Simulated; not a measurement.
The parent structure is SiO$_{2}$ (space group P3_121, No. 152; a = 5.020 Å, c = 5.509 Å).

(Cell as relaxed with PBE.)

Levels (PAW, earlier PAW set): PBE (420 eV, no SOC); PBEsol (420 eV, scalar-relativistic without spin-orbit coupling).

Each level relaxes its own structure.

```
base                      PBE    PBEsol
-------------------  --------  --------
volume per atom      13.36 Å³  12.82 Å³
lattice parameter a   5.020 Å   4.948 Å
band gap              5.68 eV   5.72 eV
```

One thing is altered: a hydrostatic pressure of 1.8 GPa.

| quantity | PBE | PBEsol |
|---|---|---|
| smallest direct gap | 6.10 eV | 6.11 eV |
| shortest interatomic distance | 1.624 Å | 1.618 Å |
| electron mass | 0.50 mₑ (at Γ) | 0.49 mₑ (at Γ) |
| c/a ratio | 1.102 | 1.105 |

PBE's shortest interatomic distance lies 0.006 Å above PBEsol's (0.4 %); PBE's c/a ratio lies 0.003 below PBEsol's. Neither level is exact; PBEsol is the comparison here, not a measurement.

Load acts through the strain it causes; cell and atoms are relaxed under it. Effective masses come from finite differences of ±0.01 Å⁻¹. No phonon test of stability was made.
